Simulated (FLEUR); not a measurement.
**How far to go with the basis cutoff: CeO2 (I4mm, 3 atoms in the cell)**

```
CeO2
1.0
    0.00000     2.69148     2.69148
    2.69148     0.00000     2.69148
    2.69148     2.69148     0.00000
Ce O
1 2
Direct
  0.00929   0.00929   0.99071
  0.25000   0.25000   0.25000
  0.75000   0.75000   0.75000
```

Computed with FLEUR with PBE, all-electron FLAPW (FLEUR), scalar-relativistic valence.

Base settings: Kmax = 4.1 1/bohr; GmaxXC = 16.4 1/bohr; xcFunctional = pbe; jspins = 1; l_soc = F; mode = hist; fermiSmearingEnergy = 0.00036749 Htr; mesh (inpgen div1-3) = 3 3 3; inpgen gamma flag = false; Gmax = 16.4 1/bohr.

Moved along: Gmax, GmaxXC.

The second cell is the first with its lattice scaled by 0.98.

The mesh stays at the base's, so the ladder's end is converged at best in this setting alone.

Only quantities that move along the ladder and can be compared are tabulated; the gap is left out on so coarse a mesh.

Core times come from one kind of shared machine, to one figure; runs under 30 s give none.

The starting cell has typed, rounded lattice constants, without a prior relaxation at this level. Its lattice was rescaled by up to half a per cent. One atom was moved a little off its site on purpose. The f electrons are in the valence without U or exact exchange, which can misplace them near the Fermi level. Spin-orbit terms, which matter for f shells, are left out. Values depend on the basis (sphere radii, cutoffs, local orbitals), which need not be converged.

| Kmax | free energy less the last step's (meV/atom) | energy of the compressed cell less the first (meV/atom) | largest difference of a force vector from the last step's (eV/Å) | core time / last (rough) |
|---|---|---|---|---|
| 2.43 1/bohr | 17904.97 | -182.75 | 3.739 | – |
| 2.59 1/bohr | 13900.85 | 161.60 | 3.856 | 0.5 |
| 2.75 1/bohr | 10125.22 | -871.54 | 2.968 | – |
| 2.9 1/bohr | 6983.03 | -93.65 | 1.334 | 0.6 |
| 3.04 1/bohr | 4567.65 | 362.20 | 0.359 | 0.5 |
| 3.18 1/bohr | 3238.13 | -49.50 | 0.128 | 0.5 |
| 3.43 1/bohr | 1627.29 | 89.58 | 0.158 | 0.5 |
| 3.67 1/bohr | 932.03 | 61.74 | 0.024 | 0.6 |
| 3.89 1/bohr | 525.57 | 101.87 | 0.008 | – |
| 4.1 1/bohr | 294.22 | 83.90 | 0.014 | 0.7 |
| 4.3 1/bohr | 175.08 | 89.85 | 0.007 | 0.9 |
| 4.49 1/bohr | 100.31 | 84.00 | 0.007 | 0.5 |
| 4.76 1/bohr | 47.34 | 82.05 | 0.005 | 1 |
| 5.02 1/bohr | 19.91 | 81.37 | 0.003 | 1 |
| 5.42 1/bohr | 0.00 | 81.05 | 0.000 | 1 |

Coarsest Kmax that holds the free energy within 5 meV/atom: not settled: the last two steps still differ by 20 meV/atom, over half the tolerance, so the ladder does not show it.

Coarsest Kmax that holds the energy of the compressed cell less the first within 2 meV/atom of the last step, with all finer ones: 4.76 1/bohr; the step before is off by 3.0 meV/atom.

Coarsest Kmax that holds the forces within 0.02 eV/Å of the last step, with all finer ones: 3.89 1/bohr; the step before is off by 0.024 eV/Å.
